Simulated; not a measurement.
# A computed series for BN: response to strain

The reference is BN in the zinc blende structure (space group F-43m, No. 216; a = 3.610 Å). Axes: x, y, z lie along the cube axes.

Strains are applied to the cell and any free atomic positions relax.

Computed with plane-wave PAW DFT at the r2SCAN level (unnamed code 500 eV), no SOC.

Candidates:
(a) tensor shear ε_xy = +1.14 %
(b) tensor shear ε_xy = +1.43 %
(c) tensor shear ε_xy = +1.71 %

Notes on the quantities. energy relative to the base: free energy F.

### Question
Order them by energy relative to the base, lowest first.

### Answer
(a) tensor shear ε_xy = +1.14 % (+4.5 meV/atom), (b) tensor shear ε_xy = +1.43 % (+7.0 meV/atom), (c) tensor shear ε_xy = +1.71 % (+10 meV/atom)

Whether these cells are dynamically stable was not tested.
